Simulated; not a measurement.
We consider MgB4 (Pnma, No. 62), described by LDA (PAW).

Settings: plane-wave cutoff 500 eV, 10×8×6 k mesh (along the axes of the cell as run), Fermi–Dirac smearing 0.05 eV, scalar-relativistic PAW data made under PBE.

Computed at the level's own relaxed cell.

### Question
Give the computed equilibrium volume per atom and band gap.

### Answer

* **equilibrium volume per atom**: 8.60 Å³/atom
* **band gap**: 0.38 eV (on the SCF k mesh)

Cost on a shared machine: very roughly 11 core-minutes.

The program is a code for electronic structure.
